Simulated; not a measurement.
A thermal frame of WSi2 (C11b type), cell Si36W18, with the crystal as the starting point, held near 7 GPa [in the run: it stayed crystalline; mean temperature 293 K (target 300 K); density 9.95 g/cm³], from MD with PBE at 300 K. These are PBE (plane waves, PAW) values and carry that method's errors.

| Property | Value |
|---|---|
| plane-wave cutoff | 420 eV |
| k-points | 2x2x2 mesh shifted by half a step |
| Fermi-Dirac width | 0.086 eV |
| spin | not polarised; no spin-orbit coupling |

A check of the k-sampling: on the last frame of the same run a denser mesh moved the PBE forces by 0.055 eV/Å rms, the static pressure by 0.09 GPa and the free energy by 2 meV/atom.

```xyz
54
Lattice="9.6116 0.0000 0.0000 0.0000 9.6139 0.0000 0.0000 0.0000 7.8015" Properties=species:S:1:pos:R:3:forces:R:3 pbc="T T T"
Si    1.6214    1.5670    1.3773  -0.394   0.277   0.625
Si   -0.1177    0.0111    2.7228   1.316  -0.072   0.238
Si   -0.0766    0.0529    5.3557   0.723  -0.583  -0.317
Si    1.5407    1.5968    6.6445   0.608   0.031   0.020
W     0.0169    0.0407    0.0982  -1.062  -0.429   0.782
W     1.6075    1.5930    4.1439  -0.733   0.287  -2.477
Si    1.5928    4.8431    1.4197  -0.026   0.190   0.425
Si    0.0233    3.2372    2.7220   0.119   0.193   0.549
Si   -0.0222    3.2373    5.3810   0.157   0.338  -0.650
Si    1.4944    4.8582    6.6762   0.940  -0.224  -0.329
W     0.0068    3.1840    0.1402  -0.667   1.065   0.299
W     1.5034    4.8913    4.0807   0.928  -1.074  -0.531
Si    1.6025    8.0835    1.4020  -0.136  -0.513   0.398
Si   -0.0304    6.4690    2.7751   0.093  -0.114  -0.451
Si   -0.0099    6.4786    5.3494  -0.341  -0.024  -0.492
Si    1.5870    7.9627    6.6242   0.110   0.745   0.089
W    -0.0484    6.4446    0.1449   0.621   0.115  -0.290
W     1.6095    8.0458    4.0152  -0.660   0.130   0.214
Si    4.8190    1.6864    1.2952  -0.358  -0.591   1.368
Si    3.1699    0.0847    2.7166   0.114  -0.515  -0.122
Si    3.2164   -0.0241    5.2911  -0.524   0.458   0.450
Si    4.7736    1.6338    6.6273  -0.111  -0.057  -0.398
W     3.1829   -0.0301    0.0816   0.276   0.805   0.404
W     4.7637    1.6295    3.9338   0.757   0.286   1.015
Si    4.7914    4.8213    1.4445   0.064   0.174  -0.426
Si    3.1014    3.2267    2.7475   0.359   0.157  -0.045
Si    3.1274    3.1048    5.2961   0.409   1.391   0.576
Si    4.6880    4.7600    6.6155   0.541   0.656   0.260
W     3.1673    3.1970    0.1591  -0.173   0.552  -0.751
W     4.7303    4.7918    4.0185   0.354   0.671  -0.013
Si    4.7954    8.0723    1.3808  -0.104  -0.160   0.377
Si    3.2453    6.4859    2.8065  -0.757  -0.305  -0.844
Si    3.2316    6.4632    5.3291  -0.454  -0.449   0.117
Si    4.8067    8.0645    6.6015   0.020  -0.340   0.448
W     3.1684    6.4148    0.1755   0.542   0.096  -0.722
W     4.8063    8.0853    4.0546  -0.181  -0.397  -1.143
Si    8.0111    1.6603    1.5253   0.082  -0.098  -1.815
Si    6.4204    0.1028    2.7432  -0.333  -0.603  -0.359
Si    6.3340    0.1192    5.2696   0.729  -0.497   0.470
Si    7.9909    1.6728    6.6459  -0.155  -0.277   0.244
W     6.3758    0.0278    0.1023   0.638   1.129   0.020
W     8.1161    1.6748    4.0627  -2.392  -0.482  -0.589
Si    8.0353    4.8672    1.3705  -0.645  -0.193   0.378
Si    6.4605    3.2310    2.7012  -0.836   0.297   0.067
Si    6.3205    3.2627    5.2534   0.541  -0.102   0.482
Si    7.9982    4.8957    6.5962  -0.508  -0.393   0.201
W     6.3786    3.2328    0.0700   0.521   0.428   0.462
W     7.9259    4.8407    3.9868   0.908   0.067   0.516
Si    7.9952    8.1001    1.3231  -0.177  -0.440   1.166
Si    6.4112    6.5293    2.7401  -0.206  -0.772  -0.718
Si    6.3405    6.4889    5.2382   0.287  -0.677   1.016
Si    7.9855    8.0196    6.6614  -0.043   0.453  -1.008
W     6.4172    6.5127    0.0961  -1.122  -1.531   0.308
W     7.9809    8.0391    4.0015   0.341   0.919   0.512
```

The free energy on this k-sampling (on the code's own zero, not an all-electron total) comes out as -209832.2 eV and the static pressure (no kinetic part) is 6.90 GPa. The rms force component comes out as 0.631 eV/Å and the largest force comes out as 2.60 eV/Å on atom 6.

Static stress tensor (GPa, compression positive):
```
6.93  0.11  0.02
0.11  6.82  0.01
0.02  0.01  6.95
```
